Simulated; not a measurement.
For AlN in the zinc blende structure at 275 K, the quasi-harmonic free energy with PBEsol density-functional theory (plane waves, PAW) gives a volume expansion coefficient α_V = 8.83 × 10⁻⁶ K⁻¹, an isothermal bulk modulus B_T = 195.1 GPa, a molar volume V_m = 12.745 cm³/mol and C_V = 28.66 J/(mol K). The cell is a database entry relaxed within its symmetry; it need not be the phase found at ambient conditions. Dynamical quadrupoles are not included, which affects long acoustic waves in this non-centrosymmetric crystal.

Problem. Work out the Grüneisen parameter, C_P and the adiabatic bulk modulus.

Solution. γ = α_V B_T V_m / C_V = 0.77. C_P − C_V = α_V² B_T V_m T = 0.05 J/(mol K), so C_P = 28.71 J/(mol K). B_S = B_T C_P/C_V = B_T (1 + α_V γ T) = 195.4 GPa.

The program is a code for electronic structure.
